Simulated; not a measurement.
Subject: the energy of the reaction as written. Reaction: cell B → cell A. Negative: the products are lower in energy.

Cell A: a sheet of composition Rh, 1 atom, square cell of 2.43 Å (5.9 Å²), symmetry P4/mmm, 0.0 Å thick under 16 Å of vacuum, in-plane vectors relaxed; planes from bottom to top: Rh; a model cell; spin state with PBE: run without spin, k-point mesh 24×24×1.
```xyz
1
Lattice="2.4306 0.0000 0.0000 0.0000 2.4306 0.0000 0.0000 0.0000 16.0000" Properties=species:S:1:pos:R:3 pbc="T T T"
Rh     0.0000     0.0000     8.0000
```

Cell B: a sheet of composition Rh laid out as a (111) plane of Rh (fcc, Fm-3m), 1 atom, hexagonal cell of 2.71 Å (6.4 Å²), symmetry P6/mmm, 0.0 Å thick under 16 Å of vacuum, in-plane vectors held at the crystal's; planes from bottom to top: Rh; all atoms within 0.5 Å of the crystal's sites, so no reconstruction; a model cell; spin state with PBE: run without spin, k-point mesh 20×20×1.
```
CELL_PARAMETERS angstrom
      2.70958     0.00000     0.00000
     -1.35479     2.34656     0.00000
      0.00000     0.00000    16.00000
ATOMIC_POSITIONS crystal
  Rh 0.00000 0.00000 0.50000
```

All numbers come from an electronic-structure code, plane waves with PAW, the program's default PAW set, cutoff 420 eV, 500 eV for r2SCAN. The structures are at rest with PBE, within the held lattices; other levels are single points on them. Neutral cells; Fermi-Dirac smearing of at most 0.10 eV in the solids, energies taken to zero width. The lattices are those relaxed with PBE or held as stated, so at other levels the solids can be strained, which adds to the spread. A dispersion term (D3(BJ), or D4 for r2SCAN) was computed beside these levels and is taken off wherever the name lacks it. Nuclei at rest; no vibrational terms. The cells' k-point meshes differ in density, so the last digit is unsettled. Both levels were run without spin, so magnetic states, which may lie lower in free-standing Rh sheets, weren't tried. Cell A's in-plane lattice is relaxed while cell B's is held at the bulk spacing, so the sign doesn't rank the relaxed square and hexagonal sheets.

Estimate the value that r2SCAN returns for this input.

-0.13 eV, for cell B → cell A.

What do the other levels give, and how wide is the spread?


| Functional | value (eV) | less r2SCAN |
|---|---|---|
| PBE | -0.03 | 0.10 |

The levels span 0.10 eV, more than the PBE value itself, but both put cell A lower.
